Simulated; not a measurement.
Starting structure for HF on the (101) surface of alpha cristobalite (a metastable polymorph) (every outer O closed by H; a constructed slab, bottom: O), one in a cell of 44 Å², started at the site 'top H'.

Host crystal: alpha cristobalite, with a band gap (PBE, scalar-relativistic without spin-orbit coupling).

```yaml
crystal:
  lattice:
    - [5.08305, 0.00000, 0.00000]
    - [0.00000, 8.73100, 0.00000]
    - [0.00000, 0.00000, 29.00000]
  atoms:
    - { symbol: O, position: [0.84025, 0.17078, 0.36023] }
    - { symbol: O, position: [0.19192, 0.45773, 0.36063] }
    - { symbol: Si, position: [0.79745, 0.09103, 0.41061] }
    - { symbol: O, position: [0.82663, 0.90518, 0.40492] }
    - { symbol: Si, position: [0.27273, 0.53864, 0.41033] }
    - { symbol: O, position: [0.50006, 0.12098, 0.42955] }
    - { symbol: O, position: [0.52545, 0.65126, 0.40328] }
    - { symbol: O, position: [0.02191, 0.63473, 0.42838] }
    - { symbol: O, position: [0.00162, 0.16350, 0.44839] }
    - { symbol: Si, position: [0.76255, 0.74240, 0.42992] }
    - { symbol: O, position: [0.33595, 0.40523, 0.44813] }
    - { symbol: Si, position: [0.29806, 0.22320, 0.45987] }
    - { symbol: O, position: [0.68036, 0.77351, 0.48314] }
    - { symbol: O, position: [0.35596, 0.19884, 0.51441] }
    - { symbol: Si, position: [0.65478, 0.74905, 0.53825] }
    - { symbol: O, position: [0.70621, 0.56997, 0.55053] }
    - { symbol: Si, position: [0.26806, 0.23115, 0.56754] }
    - { symbol: O, position: [0.35844, 0.79899, 0.55291] }
    - { symbol: O, position: [0.49942, 0.32480, 0.59415] }
    - { symbol: O, position: [0.99806, 0.32959, 0.56842] }
    - { symbol: O, position: [0.85764, 0.86310, 0.56523] }
    - { symbol: Si, position: [0.75811, 0.43390, 0.58847] }
    - { symbol: O, position: [0.22328, 0.06563, 0.59307] }
    - { symbol: Si, position: [0.15055, 0.88533, 0.58660] }
    - { symbol: O, position: [0.81795, 0.50655, 0.63921] }
    - { symbol: O, position: [0.13653, 0.79888, 0.63730] }
    - { symbol: H, position: [0.95283, 0.26135, 0.35900] }
    - { symbol: H, position: [0.33628, 0.43826, 0.33958] }
    - { symbol: H, position: [0.93729, 0.59422, 0.64082] }
    - { symbol: H, position: [0.28809, 0.80791, 0.65738] }
    - { symbol: F, position: [0.28809, 0.80790, 0.72220] }
    - { symbol: H, position: [0.46515, 0.80790, 0.71531] }
```

Method: PBE with D3(BJ) dispersion (plane waves to 420 eV, PAW).

Model: 32-atom slab, 9.2 Å thick at the start with caps and adatoms under the adsorbate (thin: gaps and levels are the slab's own), 4x3x1 mesh, Fermi-Dirac 0.01 eV, dipole correction, 15 atoms held, the rest relaxed; no symmetry held; no spin, no spin-orbit, no U. Held atoms (counted from 1): 1, 2, 3, 4, 5, 6, 7, 8, 9, 10, 11, 12, 13, 27, 28.

**Question.** Which atoms move most when this structure relaxes, how far, and what energy is gained?

**Answer.** the energy falls by 0.76 eV. At the end HF is intact and hydrogen-bonded to the surface hydroxyls, with F 1.66 Å from a hydroxyl H and no covalent bond to the host. In D3-corrected PBE it is, or lies within 0.03 eV of, the lowest of the starts that converged. Moves over a fifth of the largest (Å, atoms counted from 1):

| atom | Δx | Δy | Δz |
|---|---|---|---|
| H32 | 0.73 | -1.92 | -1.38 |
| F31 | 0.98 | -1.39 | -1.07 |

Path of the relaxation:

```json
[
 {"step": "1", "E − E_final (eV)": "0.757", "largest force component (eV/Å)": "0.896"},
 {"step": "4", "E − E_final (eV)": "0.508", "largest force component (eV/Å)": "0.450"},
 {"step": "7", "E − E_final (eV)": "0.431", "largest force component (eV/Å)": "0.454"},
 {"step": "10", "E − E_final (eV)": "0.350", "largest force component (eV/Å)": "0.301"},
 {"step": "14", "E − E_final (eV)": "0.155", "largest force component (eV/Å)": "0.161"},
 {"step": "17", "E − E_final (eV)": "0.039", "largest force component (eV/Å)": "0.736"},
 {"step": "20", "E − E_final (eV)": "0.002", "largest force component (eV/Å)": "0.079"},
 {"step": "23", "E − E_final (eV)": "0.000", "largest force component (eV/Å)": "0.017"}
]
```
